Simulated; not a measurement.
## Short convergence ladders for Sn (Fd-3m, 2 atoms in the cell)

```yaml
crystal:
  lattice:
    - [0.00000, 3.25423, 3.25423]
    - [3.25423, 0.00000, 3.25423]
    - [3.25423, 3.25423, 0.00000]
  atoms:
    - { symbol: Sn, position: [0.00000, 0.00000, 0.00000] }
    - { symbol: Sn, position: [0.25000, 0.25000, 0.25000] }
```

Base method: PBE (plane waves, PAW).

Base settings: basis.ecutwfc = 420 eV; kpoints.mp_grid.grid = 7 7 7; hamiltonian.xc = pbe; hamiltonian.pseudopotentials = {kind: paw} (the program's default PAW files); scf.occupations.method = fermi_dirac; scf.occupations.width = 0.02 eV.

Core times come from one kind of shared machine, to one figure; runs under 30 s give none.

**Zone-centre phonons against the cutoff**

In this ladder: phonons.method = dfpt.

The mesh stays at the base's, so the ladder's end is converged at best in this setting alone.

Frequencies are those of the unrelaxed cell, without the LO-TO term of polar crystals.

Only quantities that move along the ladder and can be compared are tabulated.

```tsv
basis.ecutwfc	highest zone-centre frequency (cm⁻¹)
210 eV	186.6
250 eV	181.7
295 eV	188.9
355 eV	188.2
420 eV	188.1
505 eV	188.0
630 eV	188.0
```

Coarsest basis.ecutwfc that holds the highest zone-centre frequency within 1 cm⁻¹ of the last step, with all finer ones: 295 eV; the step before is off by 6.2 cm⁻¹.

**The q mesh of the phonons**

In this ladder: kpoints.mp_grid.grid = 12 12 12; phonons.method = dfpt.

Only quantities that move along the ladder and can be compared are tabulated.

Thermal sums run over frequencies interpolated from this q mesh.

```tsv
phonons.qmesh	zero-point energy (meV/atom)	vibrational free energy at 300 K (meV/atom)	core time / last (rough)
1 1 1	23.62	-41.08	0.06
2 2 2	22.66	-59.24	0.2
3 3 3	22.55	-57.90	1
```

Coarsest phonons.qmesh that holds the zero-point energy within 1 meV/atom of the last step, with all finer ones: 2 2 2, at about 0.2 of the last step's time; the step before is off by 1.1 meV/atom.

Coarsest phonons.qmesh that holds the vibrational free energy at 300 K within 2 meV/atom: not settled: the last two steps still differ by 1.3 meV/atom, over half the tolerance, so the ladder does not show it.

On the base run: the starting cell has typed, rounded lattice constants, without a prior relaxation at this level. Its lattice was rescaled by up to half a per cent.

Left out of this page: 1 run of the series stopped by limits of time or memory.

Keys are those of the program.
